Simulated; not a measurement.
# TiAu: element substitutions

Base system: TiAu in the CsCl type structure (space group Pm-3m, No. 221; a = 3.218 Å).

Each row replaces one element on all its sites; cell and atoms are relaxed.

Method: PBEsol, no spin-orbit coupling.

| change | shortest interatomic distance | density |
|---|---|---|
| base | 2.787 Å | 12.20 g/cm³ |
| Au → Se | 2.733 Å | [?] |
| Ti → Sn | 3.021 Å | 12.35 g/cm³ |
| Au → S | 2.607 Å | [?] |

Problem. Some entries are withheld; estimate them.

Solution. 
- Au → Se, density: 6.70 g/cm³
- Au → S, density: 4.87 g/cm³

Stability against distortions was not tested. As relaxed here, TiSe, SnAu and TiS are hypothetical phases, not in the database extracts checked. The final runs are not spin-polarised. An odd electron count without spin: TiAu and SnAu.
